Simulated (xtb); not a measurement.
xtb 6.7.1, GFN2-xTB: Ta(S)(OiPr)(NEt2)2 (CC[N](CC)[Ta](=[S])([O]C(C)C)[N](CC)CC), 43 atoms. The geometry is a generated start, not checked to be a minimum at this level.

```yaml
run_flags: --grad
method: GFN2-xTB
"--acc": 1 (default)
"--etemp (K)": 300 (default)
basis_functions: 103
valence_electrons: 98
```

Charge 0 and multiplicity 1 are set for this test and not shown to be the ground state.

One run each on 1 thread. Values of broydamp tried: 0.02, 0.05, 0.1, 0.2, 0.4 (default), 0.6, 0.8, 1.

How does the count of SCC iterations change with broydamp, and where is it least?

Fewest SCC iterations, within one of each other: 0.2 with 16, 0.4 (default) with 15. The count rises to 26 at 0.02. All converge to one solution.

```tsv
broydamp	SCC iterations	end
0.02	26	same solution
0.05	22	same solution
0.1	19	same solution
0.2	16	same solution
0.4 (default)	15	same solution
0.6	18	same solution
0.8	20	same solution
1	23	same solution
```
